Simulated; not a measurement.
Starting structure for NH2 on the 1x1 (111) surface of rock-salt TiN (cut with top plane Ti), one in a 2x1 cell, started at the site 'bridge Ti-Ti (span 3.0 Å)'.

Host crystal: rock-salt TiN, a metal or without a clear band gap (PBE).

```yaml
crystal:
  lattice:
    - [6.00603, 0.00000, 0.00000]
    - [-1.50151, 2.60069, 0.00000]
    - [0.00000, 0.00000, 26.50000]
  atoms:
    - { symbol: Ti, position: [0.16667, 0.66667, 0.36455] }
    - { symbol: Ti, position: [0.66667, 0.66667, 0.36455] }
    - { symbol: N, position: [0.00000, 0.00000, 0.40645] }
    - { symbol: N, position: [0.50000, 0.00000, 0.40645] }
    - { symbol: Ti, position: [0.33333, 0.33333, 0.45252] }
    - { symbol: Ti, position: [0.83333, 0.33333, 0.45252] }
    - { symbol: N, position: [0.16667, 0.66667, 0.50000] }
    - { symbol: N, position: [0.66667, 0.66667, 0.50000] }
    - { symbol: Ti, position: [0.00000, 0.00000, 0.54748] }
    - { symbol: Ti, position: [0.50000, 0.00000, 0.54748] }
    - { symbol: N, position: [0.33333, 0.33333, 0.59355] }
    - { symbol: N, position: [0.83333, 0.33333, 0.59355] }
    - { symbol: Ti, position: [0.16667, 0.66667, 0.63545] }
    - { symbol: Ti, position: [0.66667, 0.66667, 0.63545] }
    - { symbol: N, position: [0.16667, 0.16667, 0.70338] }
    - { symbol: H, position: [0.30320, 0.16667, 0.72526] }
    - { symbol: H, position: [0.03014, 0.16667, 0.72526] }
```

All values below come from PBE (plane waves to 420 eV, PAW).

Model: 17-atom slab, 7.2 Å thick at the start under the adsorbate (thin: gaps and levels are the slab's own), 5x10x1 mesh, Fermi-Dirac 0.1 eV, dipole correction, 6 atoms held, the rest relaxed; no symmetry held; no spin, no spin-orbit, no U, no dispersion correction. Held atoms (counted from 1): 1, 2, 3, 4, 5, 6.

### Question
Which atoms move most when this structure relaxes, how far, and what energy is gained?

### Answer
the energy falls by 0.67 eV. At the end it is bonded to 3 Ti. In PBE this state lies 0.04 eV over the lowest of the starts that converged ('top Ti'). Moves over a fifth of the largest (Å, atoms counted from 1):

```csv
atom,Δx,Δy,Δz
H16,-0.90,-0.54,-0.25
H17,-0.88,-0.34,-0.37
N15,-0.82,-0.34,-0.35
```

Path of the relaxation:

| step | E − E_final (eV) | largest force component (eV/Å) |
|---|---|---|
| 1 | 0.670 | 2.910 |
| 3 | 0.300 | 0.217 |
| 4 | 0.258 | 0.335 |
| 6 | 0.118 | 0.463 |
| 8 | 0.026 | 0.203 |
| 10 | 0.008 | 0.274 |
| 12 | 0.001 | 0.090 |
| 14 | 0.000 | 0.016 |
